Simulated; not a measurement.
Results of PBE-D3(BJ) (PAW) for Ge2Sb2Te5 (P-3m1, No. 164, 9 atoms in the cell; start mp-3534), in the ordered stacking with Ge next to the Te–Te van der Waals gap.

Settings: plane-wave cutoff 500 eV, 12×12×4 k mesh (along the axes of the cell as run), Fermi–Dirac smearing 0.05 eV, scalar-relativistic PAW data made under PBE. An interatomic distance lies near a switch of the D3(BJ) dispersion term, which can move the relaxed cell.

Cell (relaxed at this level):

```
CELL_PARAMETERS angstrom
      4.23299     0.00000     0.00000
     -2.11649     3.66587     0.00000
      0.00000     0.00000    17.43461
ATOMIC_POSITIONS crystal
  Ge 0.00000 0.00000 0.34106
  Ge 0.00000 0.00000 0.65894
  Sb 0.33333 0.66667 0.11350
  Sb 0.66667 0.33333 0.88650
  Te 0.00000 0.00000 0.00000
  Te 0.33333 0.66667 0.78747
  Te 0.66667 0.33333 0.21253
  Te 0.33333 0.66667 0.42315
  Te 0.66667 0.33333 0.57685
```

Task: Predict the band gap.

Result: 
- band gap: 0.01 eV (read on the k mesh; under three smearing widths, so not firm)

Note: the relaxation could not lower the start's symmetry, so the cell can be a saddle point above a distorted one.

Spin–orbit coupling is not included; with these elements it can move the gap by several tenths of an eV or more.

The result took roughly 16 core-minutes.

A start named mp-… is a Materials Project structure, which need not be a measured phase.
